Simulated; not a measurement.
Here is the system:

End structure of H on the unreconstructed (101) (indexed on the two-atom tetragonal cell) surface of TiAl (top plane Al + Ti), one in a 2x1 cell, started at the site 'top Ti':

```yaml
crystal:
  lattice:
    - [5.65099, 0.00000, 0.00000]
    - [0.00000, 4.95231, 0.00000]
    - [0.00000, 0.00000, 26.00000]
  atoms:
    - { symbol: Al, position: [0.00000, 0.66085, 0.36361] }
    - { symbol: Al, position: [0.50000, 0.66085, 0.36361] }
    - { symbol: Ti, position: [0.25000, 0.16285, 0.36891] }
    - { symbol: Ti, position: [0.75000, 0.16285, 0.36891] }
    - { symbol: Al, position: [0.00000, 0.34787, 0.45491] }
    - { symbol: Al, position: [0.50000, 0.34787, 0.45491] }
    - { symbol: Ti, position: [0.25000, 0.84801, 0.45596] }
    - { symbol: Ti, position: [0.75000, 0.84801, 0.45596] }
    - { symbol: Al, position: [0.99929, 0.02627, 0.54440] }
    - { symbol: Al, position: [0.50071, 0.02627, 0.54440] }
    - { symbol: Ti, position: [0.25000, 0.52831, 0.54376] }
    - { symbol: Ti, position: [0.75000, 0.52694, 0.54601] }
    - { symbol: Al, position: [0.00388, 0.70528, 0.63799] }
    - { symbol: Al, position: [0.49612, 0.70528, 0.63799] }
    - { symbol: Ti, position: [0.25000, 0.21077, 0.63041] }
    - { symbol: Ti, position: [0.75000, 0.18995, 0.63117] }
    - { symbol: H, position: [0.25000, 0.49948, 0.67713] }
```

Model: 17-atom slab, 7.1 Å thick at the start under the adsorbate (thin: gaps and levels are the slab's own), 5x6x1 mesh, Fermi-Dirac 0.1 eV, dipole correction, single point; on the structure that PBE left; no spin, no spin-orbit, no U, no dispersion correction.

More negative is more strongly bound.

Problem. Estimate the adsorption energy against ½ H2(g) at the same level that r2SCAN, at the PBE geometry and run with an electronic-structure code, returns for this input.

Solution. -0.22 eV

Problem. What shift of the top vacuum level against the same slab when clean does r2SCAN, at the PBE geometry give?

Solution. 0.10 eV

Problem. What is the computed work function of the top face (r2SCAN, at the PBE geometry)?

Solution. 4.48 eV
